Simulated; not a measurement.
```yaml
crystal:
  lattice:
    - [0.00000, 2.82935, 2.82935]
    - [2.82935, 0.00000, 2.82935]
    - [2.82935, 2.82935, 0.00000]
  atoms:
    - { symbol: Ga, position: [0.00000, 0.00000, 0.00000] }
    - { symbol: As, position: [0.25000, 0.25000, 0.25000] }
```

Levels: band masses from PBEsol with spin-orbit coupling, rigid bands; dielectric response from the program with PBEsol.

**Question.** How strongly do holes couple to polar optical modes here, and what mobility does that allow at 300 K?

**Answer.** holes: mass 0.41 mₑ, α = 0.107, about 1030 cm²/(V·s) by the iterated Boltzmann equation for weak coupling (ε∞ 14.3, static ε 16.2, LO 35 meV).

Model: isotropic Fröhlich coupling of one parabolic band to one effective longitudinal optical (LO) phonon, from the dielectric constants and phonon modes at the zone centre, chosen so that α equals the sum over the polar modes. Acoustic, nonpolar, intervalley and impurity scattering are left out, and they lower the mobility further; with several valleys or bands the averaged mass is a rough stand-in. Semilocal functionals tend to overestimate ε∞, which makes α low and the mobility high.
